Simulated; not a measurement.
## A computed series for K2Te: response to strain

The parent structure is K₂Te in the anti-fluorite structure (space group Fm-3m, No. 225; a = 8.091 Å).

Strains are applied to the cell and any free atomic positions relax.

Calculations: PBEsol, no spin-orbit coupling.

Notes on the quantities. energy relative to the base: free energy F.

| variant | shortest interatomic distance | band gap | energy relative to the base |
|---|---|---|---|
| base | 6.621 bohr | 2.16 eV | 0 meV/atom |
| isotropic strain −3.00 % | 6.422 bohr | 2.36 eV | +18 meV/atom |
| isotropic strain −2.50 % | 6.455 bohr | 2.33 eV | +12 meV/atom |
| isotropic strain −2.00 % | 6.488 bohr | 2.30 eV | +7.7 meV/atom |
| isotropic strain −1.00 % | 6.554 bohr | 2.23 eV | +1.9 meV/atom |
| isotropic strain −0.50 % | 6.587 bohr | 2.20 eV | +0.5 meV/atom |
| isotropic strain +1.00 % | 6.687 bohr | 2.10 eV | +1.7 meV/atom |
| isotropic strain +2.00 % | 6.753 bohr | 2.03 eV | +6.5 meV/atom |
| isotropic strain +2.50 % | 6.786 bohr | 2.00 eV | +10 meV/atom |
| isotropic strain +3.00 % | 6.819 bohr | 1.97 eV | +14 meV/atom |

With Te present, leaving out spin-orbit coupling can change the band edges. Stability against distortions was not tested.
